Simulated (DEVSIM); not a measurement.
## Ru/Ta2O5/n-Si capacitor

Structure: Ru/Ta2O5/n-Si capacitor, at 300 K.

| layer (left to right) | material | thickness (nm) | Nd (cm⁻³) |
|---|---|---|---|
| 1 | Ta2O5 | 1.40 | - |
| 2 | Si | 12000 | 2.3e15 |

Metal gate on the left, work function 4.7 eV. Fixed charge at the semiconductor interface -2.3e11 cm⁻² (in units of +e); no interface traps.

Constants are typed, rounded textbook-type inputs, not results; the design itself was drawn at random and stands for no fabricated device. Values at 300 K.

```tsv
parameter	Ta2O5	Si
gap (eV)	4.4	1.124
affinity (eV)	3.3	4.05
permittivity	24	11.7
Nc (cm⁻³)	-	2.86e19
Nv (cm⁻³)	-	3.1e19
```

Simulated with DEVSIM: 1D Poisson equation in equilibrium, Boltzmann statistics, complete ionisation; no quantum confinement or tunnelling. Metal contacts follow the ideal Schottky-Mott rule: no Fermi-level pinning, no interface dipoles.

Flat-band voltage: 0.41 V
Threshold voltage (band bending 2φF): -0.23 V
Minimum of the low-frequency capacitance: 0.0200 μF/cm²
Capacitance of the dielectric stack: 15.2 μF/cm²
